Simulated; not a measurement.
Pressure series in hypothetical P4/nmm Co2Si

Start from Co$_{2}$Si (space group P4/nmm, No. 129; a = 3.4547 Å, c = 5.7510 Å; ferromagnetic; a hypothetical phase, not in the database extracts checked).

Cell and atoms are relaxed at each pressure.

Computed with PBE (PAW; 420 eV plane waves; without spin-orbit coupling).

```json
[
 {"variant": "base", "lattice parameter a": "3.455 Å", "c/a ratio": "1.665"},
 {"variant": "pressure −2 GPa", "lattice parameter a": "3.470 Å", "c/a ratio": "1.661"},
 {"variant": "pressure −1 GPa", "lattice parameter a": "___", "c/a ratio": "1.663"},
 {"variant": "pressure 0.3 GPa", "lattice parameter a": "3.453 Å", "c/a ratio": "1.665"},
 {"variant": "pressure 0.7 GPa", "lattice parameter a": "3.450 Å", "c/a ratio": "1.666"},
 {"variant": "pressure 1.5 GPa", "lattice parameter a": "3.444 Å", "c/a ratio": "1.667"},
 {"variant": "pressure 3 GPa", "lattice parameter a": "3.433 Å", "c/a ratio": "1.670"},
 {"variant": "pressure 5 GPa", "lattice parameter a": "3.420 Å", "c/a ratio": "1.674"},
 {"variant": "pressure 7.5 GPa", "lattice parameter a": "3.404 Å", "c/a ratio": "1.678"},
 {"variant": "pressure 10 GPa", "lattice parameter a": "3.388 Å", "c/a ratio": "1.682"}
]
```

**Question.** Complete the table.

**Answer.** 
- pressure −1 GPa, lattice parameter a: 3.462 Å

Other magnetic orders, which the real material may have, were not ruled out. Load acts through the strain it causes; cell and atoms are relaxed under it. No phonon test of stability was made. Competing high-pressure phases were not computed.
